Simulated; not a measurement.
This input is the reference run, HgSe in the zinc blende structure (space group F-43m, No. 216), computed with PBE, spin-orbit coupling left out:

Input:
```yaml
crystal:
  lattice:
    - [0, 3.1299926064, 3.1299926064]
    - [3.1299926064, 0, 3.1299926064]
    - [3.1299926064, 3.1299926064, 0]
  atoms:
    - { symbol: Hg, position: [0, 0, 0] }
    - { symbol: Se, position: [0.75, 0.75, 0.75] }
basis: { ecutwfc: 420, ecutrho_ratio: 4, xc_grid: 2, fft_grid_basis: typed }
kpoints: { mp_grid: { grid: [13, 13, 13] } }
hamiltonian:
  xc: pbe
  dispersion: none
  pseudopotentials: { kind: paw }
scf: { occupations: { method: fermi_dirac, width: 0.05 }, convergence: { dr2_threshold: 0.0000000002 } }
output: { forces: true, stress: true }
checkpoint: { write: state.ck, write_every: 1000 }
```

### Question
Write the input for this change: tensor shear ε_xy = +0.29 % (engineering shear γ = 0.0058), atoms relaxed at fixed cell.

### Answer
Input:
```yaml
crystal:
  lattice:
    - [0.0090769786, 3.1299926064, 3.1299926064]
    - [3.1299926064, 0.0090769786, 3.1299926064]
    - [3.139069585, 3.139069585, 0]
  atoms:
    - { symbol: Hg, position: [0, 0, 0] }
    - { symbol: Se, position: [0.75, 0.75, 0.75] }
basis: { ecutwfc: 420, ecutrho_ratio: 4, xc_grid: 2, fft_grid_basis: typed }
kpoints: { mp_grid: { grid: [13, 13, 13] } }
hamiltonian:
  xc: pbe
  dispersion: none
  pseudopotentials: { kind: paw }
scf: { occupations: { method: fermi_dirac, width: 0.05 }, convergence: { dr2_threshold: 0.0000000002 } }
relax: { f_tol: 0.005, max_steps: 50 }
output: { forces: true, stress: true }
checkpoint: { write: state.ck, write_every: 1000 }
```
This is the input that was run.

The cells carry an imposed strain or load. Whether these cells are dynamically stable was not tested. The final runs are not spin-polarised.
